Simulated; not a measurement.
# Energy of CsH (space group No. 221) less that of rock-salt CsH, by level of theory

No measured value is used here.

| level (code) | value (meV/atom) |
|---|---|
| LDA | -16 |
| PBE | 51 |
| PBE-D3(BJ) | 31 |
| r²SCAN+rVV10 | [?] |
| PBE0 | 43 |

Question: Some entries are withheld; supply them.

Answer: 
- r²SCAN+rVV10, value (meV/atom): -6

LDA, PBE, PBE-D3(BJ), r²SCAN+rVV10: the relaxation could not lower the start's symmetry, so the cell can be a saddle point above a distorted one. Values are at the level's own equilibrium cell; PBE0 at the r²SCAN cell. The program's density-functional and Hartree–Fock values are scalar-relativistic unless marked +SOC, with PAW data made under PBE.
